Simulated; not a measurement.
Substrate model: MgO(100), 3x3 primitive surface cells, 3 layers, lowest layer fixed; cell 8.9 x 8.9 Å; about 4 Å thick over the host's atoms, 18 atoms held. Method: PBE-D3(BJ) (plane waves to 420 eV, PAW). Sampling: 1x1x1 k points. The slab states were run without spin polarisation. Slab thickness, cell and mesh are as stated and are not converged limits. Energies are static: no zero-point or thermal part. Each state was relaxed from one prepared geometry.

One CO2 a cell is brought to MgO(100). Relaxed result near the molecule:

```
atom    x (Å)  y (Å)  z (Å)
------  -----  -----  -----
O(1)    1.491  1.478  5.302
Mg(24)  2.989  2.974  5.268
C(a0)   1.808  1.850  8.071
O(a1)   2.662  2.630  7.869
O(a2)   0.969  1.085  8.349
```

Problem. What is the adsorption energy against the free CO2 and the slab before, and how much of it is dispersion?

Solution. -0.30 eV (negative: bound); the D3 term gives -0.25 eV of it. Its closest contacts to the rest of the cell: O(a1)...Mg(24) 2.64 Å, C(a0)...O(1) 2.81 Å, O(a1)...O(1) 3.05 Å.
